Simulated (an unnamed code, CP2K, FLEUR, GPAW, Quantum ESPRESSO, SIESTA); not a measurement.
One structure in several programs: GeTe (R3m, 2 atoms in the cell)

Self-consistent single point.

```yaml
crystal:
  lattice:
    - [2.06852, 1.19426, 3.63341]
    - [-2.06852, 1.19426, 3.63341]
    - [0.00000, -2.38853, 3.63341]
  atoms:
    - { symbol: Ge, position: [0.99223, 0.99223, 0.99223] }
    - { symbol: Te, position: [0.52878, 0.52878, 0.52878] }
```

Shared settings, as the unnamed code writes them: kpoints.mp_grid.grid = 8 8 8; scf.occupations.method = fixed. Potentials and cutoffs stand in the table.

| code | model | pressure (GPa) | largest force (eV/Å) | gap on the mesh (eV) | cutoff |
|---|---|---|---|---|---|
| SIESTA | LDA PW92, numerical atomic orbitals DZP, PseudoDojo LDA standard norm-conserving potentials (rewritten from UPF to PSML) | 0.23 | 0.660 | 0.496 | grid 350 Ry |
| Quantum ESPRESSO | LDA (PZ), GBRV 1.5 ultrasoft (LDA) pseudopotentials | -1.12 | 0.232 | 0.431 | 50 Ry |
| FLEUR | LDA (Perdew-Zunger), all-electron FLAPW (FLEUR), scalar-relativistic valence | – | – | 0.459 | Kmax 4.1 1/bohr |
| GPAW | LDA (Perdew-Wang 92), GPAW PAW datasets LDA (gpaw-data 1.0.1) | -1.36 | 0.224 | 0.474 | 600 eV |
| CP2K | LDA (Pade form), GPW, DZVP-MOLOPT-SR-GTH basis, GTH-PADE potentials (GTH_POTENTIALS) | -0.49 | 0.204 | 0.469 | grid 400 Ry |
| unnamed code | LDA (PW92), default PAW files made with PBE | -1.11 | 0.214 | 0.465 | default |

A dash marks a value that a program does not give, or that is left out as unsure.

Gaps are read on the mesh.

On the unnamed code's run: spin-orbit coupling is off.

The spread over the programs that give each value: pressure within 1.59 GPa; largest force within 0.456 eV/Å; gap on the mesh within 0.065 eV.

SIESTA and CP2K use small atom-centred bases, whose incompleteness enters pressures, forces and empty levels differently from a plane-wave cutoff. FLEUR treats all electrons, but the usual bases taken here (sphere radii, linearisation, local orbitals, empty states) were not tested for convergence, so the values are no reference for the others. The unnamed code's pressure is given at a fixed set of plane waves, as the other plane-wave codes print theirs; with its correction for the finite basis it is -1.08 GPa. The same LDA comes in different parametrisations, which differ slightly. In the pressure, SIESTA (by 1.35) lies more than 1 GPa from the median of the plane-wave programs. In the force vectors, SIESTA (by 0.446) lies more than 0.08 eV/Å from the median of the plane-wave programs. SIESTA's real-space grid was not tested for convergence, and with semicore d electrons a coarse grid can itself give false forces, so this outlier should not be read as the effect of the basis alone or as physics of GeTe.

The starting cell comes from a database of computed structures (which also holds hypothetical and non-ambient phases and stackings), without a prior relaxation at this level. Its lattice was rescaled by a random factor within 2.5 % of one.

Keys are those of the unnamed code.
